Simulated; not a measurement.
Worked calculations on one periodic cell of amorphous silicon carbide (Si$_{40}$C$_{40}$): Si40C40, 80 atoms, volume 918.4 Å³, made by a melt-quench on the CHGNet potential and relaxed with DFT. Calculation: PBE, scalar-relativistic without spin-orbit coupling (plane waves to 420 eV, PAW). Sampling: a 2×2×2 Γ-centred mesh; Fermi-Dirac width 0.05 eV; no spin polarisation. The cell is small and was quenched far faster than a real film, so it is one sample of the glass.

Problem. What are its mass density and number density?

Solution. Mass: 40 × 28.085 + 40 × 12.011 = 1603.8 u. With 1 u/Å³ = 1.66054 g/cm³ the density is 1603.8 × 1.66054 / 918.4 = 2.90 g/cm³; the number density is 80 / 918.4 = 0.0871 atoms/Å³.

Total energies at the same level (extrapolated to zero smearing): the glass cell -35437.094 eV at 2.1 GPa; 6H silicon carbide, relaxed, -5322.9696 eV for 12 atoms.

Problem. How much energy would crystallisation to that phase release at 0 K?

Solution. Per atom: -35437.094/80 − (-5322.9696/12) = -442.9637 − (-443.5808) = +0.617 eV. A formula unit has 2 atoms, so this is 1.234 eV, or 119 kJ/mol (1 eV = 96.485 kJ/mol). Slower cooling tends to lower it.

Bonds are counted up to Si-Si 2.66 Å, Si-C 2.20 Å, C-C 1.80 Å. Counted neighbours: Si: 1 with 3, 20 with 4, 13 with 5, 6 with 6; C: 6 with 3, 34 with 4.

Problem. Set the mean coordination against the 8 − N rule, and count mechanical constraints (r/2 for stretching, 2r − 3 for bending at each atom with r ≥ 2) against the 3 degrees of freedom.

Solution. The rule gives (40 × 4 + 40 × 4)/80 = 4.00; the cell has 338/80 = 4.22. Summing the constraints over the counted atoms gives 605.0/80 = 7.56 per atom, so by this count the network is rigid and over-constrained. The count takes every angle as intact, which overstates rigidity where angles are soft (at bridging oxygen, at over-coordinated atoms).

The cell was scaled and its atoms relaxed again at each volume (one k-point at (1/4, 1/4, 1/4)): 835.7 Å³, 17.83 GPa; 890.8 Å³, 6.72 GPa; 918.4 Å³, 2.13 GPa.

Problem. Estimate the bulk modulus over this range from B = −dP/d ln V.

Solution. Between the ends: −(2.13 − 17.83) / ln(918.4/835.7) = 167 GPa, a mean over the range at 0 K with the atoms relaxed.
